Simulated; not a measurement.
Starting structure for CH3 on monolayer 1H MoS2, one in a 3x3 cell, started at the site 'top S'.

Host crystal: monolayer 1H MoS2, with a band gap (PBE, scalar-relativistic without spin-orbit coupling).

```
CELL_PARAMETERS angstrom
      9.55396     0.00000     0.00000
     -4.77698     8.27397     0.00000
      0.00000     0.00000    22.50000
ATOMIC_POSITIONS crystal
  Mo 0.11111 0.22222 0.50000
  Mo 0.11111 0.55556 0.50000
  Mo 0.11111 0.88889 0.50000
  Mo 0.44444 0.22222 0.50000
  Mo 0.44444 0.55556 0.50000
  Mo 0.44444 0.88889 0.50000
  Mo 0.77778 0.22222 0.50000
  Mo 0.77778 0.55556 0.50000
  Mo 0.77778 0.88889 0.50000
  S  0.22222 0.11111 0.56945
  S  0.22222 0.44444 0.56945
  S  0.22222 0.77778 0.56945
  S  0.55556 0.11111 0.56945
  S  0.55556 0.44444 0.56945
  S  0.55556 0.77778 0.56945
  S  0.88889 0.11111 0.56945
  S  0.88889 0.44444 0.56945
  S  0.88889 0.77778 0.56945
  S  0.22222 0.11111 0.43055
  S  0.22222 0.44444 0.43055
  S  0.22222 0.77778 0.43055
  S  0.55556 0.11111 0.43055
  S  0.55556 0.44444 0.43055
  S  0.55556 0.77778 0.43055
  S  0.88889 0.11111 0.43055
  S  0.88889 0.44444 0.43055
  S  0.88889 0.77778 0.43055
  C  0.22222 0.11111 0.65123
  H  0.33003 0.11111 0.66768
  H  0.22222 0.21892 0.66768
  H  0.11441 0.00330 0.66768
```

Level of theory: PBE (plane waves to 420 eV, PAW).

Slab: 31 atoms; k 2x2x1, smearing 0.01 eV, dipole-corrected; 1 atoms held, the rest relaxed; no symmetry held; spin-polarised, no spin-orbit, no U, no dispersion correction. Held atoms (counted from 1): 5.

Q: Which atoms move most when this structure relaxes, how far, and what energy is gained?

A: the energy falls by 0.11 eV. The run ends with a moment of 0.0 μB a cell, although the number of electrons is odd: the bands are filled in pairs, with more of them filled at some k-points than at others, so this zero may hang on the coarse 2x2 mesh. At the end it is bonded to S. In PBE it is, or lies within 0.03 eV of, the lowest of the starts that converged. The sideways moves of the H atoms are a turn of the methyl group about its C–S axis. The energy hardly changes with this turn, so how far it goes depends on where the relaxation stops. Moves over a fifth of the largest (Å, atoms counted from 1):

```json
[
 {"atom": "H29", "Δx": "-0.03", "Δy": "-0.30", "Δz": "-0.20"},
 {"atom": "H30", "Δx": "0.27", "Δy": "0.12", "Δz": "-0.20"},
 {"atom": "H31", "Δx": "-0.24", "Δy": "0.17", "Δz": "-0.20"},
 {"atom": "C28", "Δx": "0.00", "Δy": "0.00", "Δz": "-0.16"},
 {"atom": "S10", "Δx": "0.00", "Δy": "0.00", "Δz": "-0.12"}
]
```

Path of the relaxation:

| step | E − E_final (eV) | largest force component (eV/Å) |
|---|---|---|
| 1 | 0.112 | 0.379 |
| 3 | 0.026 | 0.318 |
| 5 | 0.005 | 0.208 |
| 7 | 0.002 | 0.048 |
| 9 | 0.001 | 0.035 |
| 11 | 0.001 | 0.046 |
| 12 | 0.000 | 0.015 |
| 14 | 0.000 | 0.022 |
